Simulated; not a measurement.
Subject: the formation energy of LaSb (rock salt, Fm-3m) from the elements. Reaction: La (P6₃/mmc) + Sb (R-3m) → LaSb (rock salt). Negative: the products are lower in energy. The value is per atom of the solid.

LaSb (rock salt, Fm-3m), 2 atoms in the cell; this is a cell from a database of computed structures that this text hasn't matched to a measured one, k-point mesh 10×10×10 on the run's own vectors.
```xyz
2
Lattice="0.0000 3.2330 3.2330 3.2330 0.0000 3.2330 3.2330 3.2330 0.0000" Properties=species:S:1:pos:R:3 pbc="T T T"
La     0.0000     0.0000     0.0000
Sb     3.2330     3.2330     3.2330
```

La (P6₃/mmc), 4 atoms in the cell, k-point mesh 18×18×6 on the run's own vectors. Conventional cell: a = b = 3.6729 Å, c = 11.7966 Å, α = β = 90.00°, γ = 120.00°.

Sb (R-3m), 2 atoms in the cell, k-point mesh 10×10×10 on the run's own vectors. Conventional cell: a = b = 4.324 Å, c = 11.050 Å, α = β = 90.00°, γ = 120.00°.

Computed with an electronic-structure code (plane waves, PAW), the program's default PAW set, cutoff 420 eV, 500 eV for r2SCAN. The structures are at rest with PBE+D3(BJ); other levels are single points on them. Neutral cells; Fermi-Dirac smearing of at most 0.10 eV in the solids, energies taken to zero width. The lattices are those relaxed with PBE+D3(BJ), so at other levels the solids can be strained, which adds to the spread. A dispersion term (D3(BJ), or D4 for r2SCAN) was computed beside these levels and is taken off wherever the name lacks it. Nuclei at rest; no vibrational terms. The runs are scalar-relativistic, without spin-orbit coupling.

Estimate the value that PBE returns for this input.

-1.28 eV/atom, for La (P6₃/mmc) + Sb (R-3m) → LaSb (rock salt).

How does the value move with the functional?


```csv
Method,value (eV/atom),less PBE
PBE+D3(BJ),-1.26,0.02
r2SCAN+D4,-1.53,-0.25
```

The levels span 0.27 eV/atom, from r2SCAN+D4 (-1.53) to PBE+D3(BJ) (-1.26).

The program is a quantum-chemistry and plane-wave code.
